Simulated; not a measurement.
Surface: beta-cristobalite SiO2(111) with single silanols, 2x2 cell, lowest Si atoms H-capped and held; cell 10.3 x 10.3 Å at 60°; in-plane lattice constant set by hand; about 7 Å thick over the host's atoms, 24 atoms held. Computed with PBE-D3(BJ) (plane waves to 420 eV, PAW). Sampling: 1x1x1 k points. The slab states were run without spin polarisation. A thicker slab, a larger cell or a denser mesh can move such energies by a tenth of an eV or more. Energies are static: no zero-point or thermal part. Each state was relaxed from one prepared geometry.

End state of this step: SiF4 exchanges a ligand with a surface O-H group and HF forms. Atoms near the product:

| atom | x (Å) | y (Å) | z (Å) |
|---|---|---|---|
| Si(12) | 7.397 | 4.552 | 7.582 |
| O(29) | 5.929 | 5.212 | 7.479 |
| O(36) | 7.503 | 3.161 | 6.765 |
| O(50) | 7.553 | 4.207 | 9.214 |
| H(51) | 5.904 | 3.848 | 9.840 |
| O(52) | 2.461 | 4.218 | 9.250 |
| H(53) | 3.355 | 4.003 | 9.579 |
| Si(a0) | 8.775 | 4.105 | 10.277 |
| F(a1) | 5.061 | 3.549 | 10.162 |
| F(a2) | 8.161 | 3.836 | 11.705 |
| F(a3) | 9.738 | 2.901 | 9.911 |
| F(a4) | 9.614 | 5.445 | 10.324 |

Question: What energy does it take to move HF into the gas, one a cell, with the surface relaxed behind it, and what are its closest contacts before it leaves?

Answer: 0.42 eV. Its closest contacts to the rest of the cell: H(51)...O(50) 1.80 Å, F(a1)...H(53) 1.86 Å, H(51)...H(53) 2.57 Å.

The cristobalite slab is an idealised model of a hydroxylated silica surface, not a relaxed bulk phase.
